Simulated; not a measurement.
Step 3 of the relaxation of O vacancy + O interstitial (second shell) in monoclinic HfO2, charge 0: positions (Å) and forces (eV/Å). These are PBE, PAW (plane waves to 420 eV) values and carry that method's errors. 2×2×2 shifted k-points, no spin polarisation. The relaxation began from host sites, with small random moves. Other starts of this defect can end lower.

```
96
Lattice="10.3230 0.0000 0.0034 0.0000 10.4240 0.0000 -1.8001 0.0000 10.5525" Properties=species:S:1:pos:R:3:forces:R:3 pbc="T T T"
Hf     1.2382     0.2079     1.1048    0.2553   -0.1543   -0.2753
Hf     0.8417     2.4605     3.7022    1.0164    1.1215   -0.2882
Hf     3.4942     2.8326     1.5226    0.1317   -0.0953   -0.1705
Hf     3.0453     4.9942     4.1585   -0.2599    0.4360    0.3918
O      0.0055     1.6595     1.9147   -0.1198   -0.2236    0.3335
O      1.4344     3.8824     5.1401    0.2017   -0.3304   -0.2166
O      1.8879     3.9359     2.5093   -0.3593   -0.3831    0.3206
O      2.3685     1.2907     2.7566    0.0462    0.1347   -0.0717
O      2.8192     1.3445     0.1246    0.0026   -0.0063    0.0581
O      4.2338     3.4853     3.4217    0.1163   -0.1501   -0.0968
O      4.6809     4.3205     0.7876    0.0199   -0.0802    0.0458
Hf     0.3209     0.0689     6.4736    0.8456   -0.8710    0.5891
Hf    -0.0991     2.3927     8.9970    0.0060    0.1713    0.1232
Hf     2.5478     2.8173     6.7973   -0.0858    0.4125    0.1703
Hf     2.1155     4.9922     9.4384   -0.1162    0.0033   -0.1121
O     -1.3127     0.9036     9.7490    0.0015    0.0770    0.0375
O     -0.8205     1.7009     7.0541    0.0157   -0.0894   -0.2768
O      0.5330     3.8796    10.4301    0.0421   -0.1110   -0.0578
O      0.9879     3.9564     7.7616    0.1573   -0.0903    0.1603
O      1.4683     1.2567     8.0424    0.0772   -0.0484   -0.2055
O      1.7521     1.3258     5.3469   -1.0947    0.0478   -0.1284
O      3.3132     3.4921     8.7034    0.0219   -0.0449   -0.0386
O      3.7823     4.2880     6.0687    0.0638   -0.1436    0.0191
Hf     1.2161     5.4657     1.1272   -0.1613    0.4380   -0.1407
Hf     0.7475     7.6145     3.8749   -0.0217    0.1084    0.9472
Hf     3.4582     8.0380     1.5607   -0.2046   -0.1492   -0.1668
Hf     3.0915    10.2222     4.1271   -0.0996   -0.2745    0.0399
O     -0.3918     5.9468     4.3660    0.2399    0.1476   -0.1430
O      0.0138     6.9400     1.8983   -0.1966    0.0611   -0.2466
O      1.6029     9.2250     5.0916    0.1684    0.9318   -0.3636
O      1.9021     9.1807     2.5066   -0.0088   -0.0341    0.0424
O      2.3520     6.4852     2.7770    0.1670   -0.0368   -0.2576
O      2.8124     6.5486     0.1307    0.0008    0.0215    0.0598
O      4.2523     8.7107     3.4261    0.0269   -0.0617   -0.0808
O      4.6821     9.5227     0.8081    0.0420    0.0298   -0.0025
Hf     0.3502     5.5044     6.3249   -0.6830    1.5392    0.2170
Hf    -0.1132     7.5945     9.0475   -0.5268   -0.7799   -0.6434
Hf     2.4908     8.0361     6.7936   -0.4331   -0.3925   -0.6243
Hf     2.1393    10.1939     9.4727    0.1804    0.1691    0.4188
O     -1.3408     6.1208     9.7903    0.0100   -0.0045    0.6101
O     -1.0379     6.7475     7.2599   -1.6710   -0.9479    1.6240
O      0.5284     9.0773    10.4557    0.0394    0.1117    0.2446
O      1.0359     9.1994     7.9566   -0.5192    0.4750   -0.7502
O      1.4379     6.4863     8.0413    0.2055    0.0411    0.2989
O      2.0793     6.4616     5.3566    0.3426   -0.0313   -0.0996
O      3.3282     8.7111     8.7033    0.0570    0.0397    0.0896
O      3.7736     9.5406     6.0719    0.5217    0.2819    0.1216
Hf     6.3954     0.2160     1.0853   -0.1231    0.0121   -0.1669
Hf     5.9563     2.4020     3.7388   -0.1679    0.2483    0.0670
Hf     8.6356     2.8168     1.5397   -0.1645    0.1742   -0.1983
Hf     8.1817     4.9699     4.1826   -0.0179    0.2393    0.2580
O      4.7612     0.9213     4.4859    0.1489    0.1370    0.0520
O      5.2048     1.7065     1.8374    0.0343   -0.0333   -0.0620
O      6.6063     3.8697     5.1593   -0.1025   -0.0682   -0.0249
O      7.0610     3.9419     2.5119    0.1264   -0.1014   -0.0600
O      7.5422     1.2627     2.7726    0.1937   -0.2140    0.1077
O      7.9889     1.3410     0.1244    0.0412    0.0601    0.1300
O      9.3687     3.4027     3.4858    0.0434   -0.5742    0.0971
O      9.8387     4.3108     0.8162   -0.0640   -0.2544    0.2414
Hf     5.4896     0.2424     6.3837   -0.5298   -0.3327    0.2172
Hf     5.0453     2.3928     9.0074   -0.0411    0.0959   -0.1203
Hf     7.7649     2.8292     6.8121   -0.0337    0.4877    0.0189
Hf     7.2865     4.9921     9.4537    0.1577    0.2223   -0.3107
O      3.8548     0.8971     9.7509    0.0840    0.0123    0.0473
O      4.2746     1.7096     7.1118   -0.0417   -0.0064    0.0122
O      5.7050     3.8686    10.4292   -0.0304    0.0016    0.0096
O      6.1604     3.9494     7.7905   -0.0270   -0.0369    0.0388
O      6.6334     1.2707     8.0410   -0.0587    0.0106   -0.0547
O      7.0625     1.3706     5.3895    0.3019   -0.1028   -0.2715
O      8.4938     3.4890     8.7201    0.0418   -0.0980   -0.0508
O      8.9553     4.3130     6.0773   -0.2494   -0.2813   -0.1427
Hf     6.4007     5.4376     1.0888    0.0278    0.0607   -0.0618
Hf     5.9320     7.5634     3.7227    0.0401   -0.3165    0.0336
Hf     8.6405     8.0486     1.5407    0.1882   -0.3090   -0.1898
Hf     8.0659    10.1705     4.1655   -1.5416   -0.4761   -0.5158
O      4.7646     6.0768     4.4651    0.1429    0.0206   -0.1104
O      5.1862     6.9055     1.8278   -0.0141    0.0442    0.1047
O      6.5637     9.0614     5.1481    0.1518    0.1958   -0.6045
O      7.0133     9.1421     2.4993    0.1335    0.0845    0.3038
O      7.5409     6.4721     2.7591   -0.0776    0.1215   -0.0036
O      7.9782     6.5615     0.1207   -0.0019   -0.0734    0.0690
O      9.3853     8.8268     3.4311    0.1043    0.4380    0.4038
O      9.8481     9.5254     0.7812   -0.0333   -0.0099    0.0579
Hf     5.4836     5.4443     6.3819   -0.1074    0.0161    0.1687
Hf     5.0243     7.5941     8.9983    0.0146   -0.0204   -0.2591
Hf     7.7341     8.0643     6.7995    0.9630   -1.1263    0.6405
Hf     7.2898    10.2103     9.4488   -0.0053   -0.1433   -0.1117
O      3.8363     6.0981     9.7465    0.0572   -0.0008    0.0318
O      4.2600     6.9272     7.1034    0.1695   -0.1390    0.0263
O      5.7090     9.0828    10.4229   -0.0143    0.1048    0.0347
O      6.1532     9.1578     7.7716    0.0738    0.0370    0.0651
O      6.6248     6.4900     8.0327   -0.3575    0.0353    0.0612
O      7.0766     6.5477     5.3962    0.1127    0.1818   -0.0952
O      8.5067     8.7439     8.6868    0.0974    0.2009   -0.1919
O      8.7382     9.7977     6.0461    1.0128    0.2772    0.0532
O      0.1927    -2.5709     5.9865    0.8809   -0.0666   -1.2505
```

The cell's energy here lies 2.87 eV above the relaxed end, reached after 11 steps.
